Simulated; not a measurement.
Start from CdS in the zinc blende structure (space group F-43m, No. 216).

The values are results of r2SCAN (PAW; 500 eV plane waves; no spin-orbit coupling), not measurements.

Measured: band gap 2.48 eV (0 K or low temperature; as listed in arXiv:1206.3780); lattice parameter a 5.832 Å (room temperature; as listed in arXiv:1206.3780).

Knowing the measured values, estimate what each level computes.


```tsv
level	band gap	lattice parameter a
r2SCAN	1.54 eV	5.878 Å
```

Computed minus measured — band gap: r2SCAN -0.94 eV; lattice parameter a: r2SCAN +0.8 %. Measured values not marked as corrected hold thermal and zero-point effects that the static-lattice runs lack. A measured gap can be an optical one, lowered by exciton binding. Levels without spin-orbit coupling miss its lowering of the gap, often about a third of the valence-band splitting.

Semilocal Kohn–Sham gaps tend to fall short of experiment. Whether these cells are dynamically stable was not tested.
